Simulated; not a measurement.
System: interstitial H in beta Ge3N4 (charge state +1). The step: a concerted move, in which H travels most; the atom moves 2.52 Å along (0.00, 0.00, 0.81) of the unit cell; the moving atom starts with neighbours N at 1.07, N at 1.75 Å and ends with N at 1.07, N at 1.75 Å. DFT values are from the program (plane-wave PAW, 420 eV unless said) in a cell of 84 host sites, spin-restricted, static, with no finite-size correction. The charge state is imposed; whether it is stable for some Fermi level was not computed. Sites that were not tried may lie lower. For the PBE band: the saddle point's order was not checked, and it lies on a symmetry element of the cell, where a band can be held.

| Level | Forward barrier (eV) | Cost of the band or of the saddle's single point |
|---|---|---|
| CHGNet universal potential (has no charge state), its own band | 0.89 | - |
| PBE, one k-point at (0.250, 0.250, 0.250), band relaxed | 1.65 | very roughly 80 core-minutes |
| PBE, a 2×2×2 k-point mesh shifted by half a step along c, same geometries | 1.65 | about 7 core-minutes (a rough figure) |
| r2SCAN at 500 eV, one k-point at (0.250, 0.250, 0.250), same geometries | [?] | around 4 core-minutes (rough) |

Question: Fill in the missing entries.

Answer: 
- r2SCAN at 500 eV, one k-point at (0.250, 0.250, 0.250), same geometries, Forward barrier (eV): 1.76

The program is a first-principles code.
